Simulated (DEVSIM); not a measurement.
Structure: TiN/ZrO2/SiO2/p-Si capacitor, at 300 K.

```csv
layer (left to right),material,thickness (nm),Na (cm⁻³)
1,ZrO2,12.0,-
2,SiO2,0.500,-
3,Si,12000,2.3e15
```

Metal gate on the left, work function 4.7 eV. Fixed charge at the semiconductor interface -1.3e11 cm⁻² (in units of +e); no interface traps.

Constants are typed, rounded textbook-type inputs, not results; the design itself was drawn at random and stands for no fabricated device. Values at 300 K.

```tsv
parameter	ZrO2	SiO2	Si
gap (eV)	5.7	9	1.124
affinity (eV)	2.6	0.9	4.05
permittivity	25	3.9	11.7
Nc (cm⁻³)	-	-	2.86e19
Nv (cm⁻³)	-	-	3.1e19
```

DEVSIM, 1D Poisson equation in equilibrium, Boltzmann statistics, complete ionisation; no quantum confinement or tunnelling. Metal contacts follow the ideal Schottky-Mott rule: no Fermi-level pinning, no interface dipoles.

The substrate doping was swept, all else fixed.

```tsv
substrate doping (cm^-3)	threshold voltage (band bending 2φF) (V)	minimum of the low-frequency capacitance (μF/cm²)	flat-band voltage (V)
1.2e14	0.35	0.00566	-0.14
2.3e14	0.37	0.00721	-0.15
4.6e14	0.39	0.00959	-0.17
1.2e15	0.41	0.0147	-0.20
2.3e15	0.44	0.0199	-0.21
4.6e15	0.46	0.0275	-0.23
```

From the first row to the last the threshold voltage (band bending 2φF) goes from 0.35 to 0.46. From the first row to the last the minimum of the low-frequency capacitance goes from 0.00566 to 0.0275.
